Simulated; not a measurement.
A structure of CaF2-ML on GaS (with S of the lower layer towards F of the upper; CaF2-ML a predicted or substrate-bound sheet, here free; layers strained to one cell) off equilibrium:

```yaml
crystal:
  lattice:
    - [3.59134, 0.00000, 0.00000]
    - [-1.79567, 3.11019, 0.00000]
    - [0.00000, 0.00000, 27.64000]
  atoms:
    - { symbol: S, position: [0.66667, 0.33333, 0.32562] }
    - { symbol: Ga, position: [0.33333, 0.66667, 0.36505] }
    - { symbol: Ga, position: [0.33333, 0.66667, 0.45405] }
    - { symbol: S, position: [0.66667, 0.33333, 0.49349] }
    - { symbol: F, position: [0.66667, 0.33333, 0.60564] }
    - { symbol: Ca, position: [0.33333, 0.66667, 0.64001] }
    - { symbol: F, position: [0.00000, 0.00000, 0.67438] }
```

Computed with PBE+D3(BJ) (plane waves to 420 eV, PAW). Spin–orbit coupling is left out. Its k-point mesh 9×9×1, Fermi–Dirac width 0.01 eV. A dipole correction is on.

### Question
What forces act on the atoms (eV/Å, in the order given)?

### Answer
| atom | Fx | Fy | Fz |
|---|---|---|---|
| S1 | 0.000 | 0.000 | -0.018 |
| Ga2 | 0.000 | 0.000 | 0.088 |
| Ga3 | 0.000 | 0.000 | -0.116 |
| S4 | 0.000 | 0.000 | -0.060 |
| F5 | 0.000 | 0.000 | 0.076 |
| Ca6 | 0.000 | 0.000 | -0.045 |
| F7 | 0.000 | 0.000 | 0.074 |
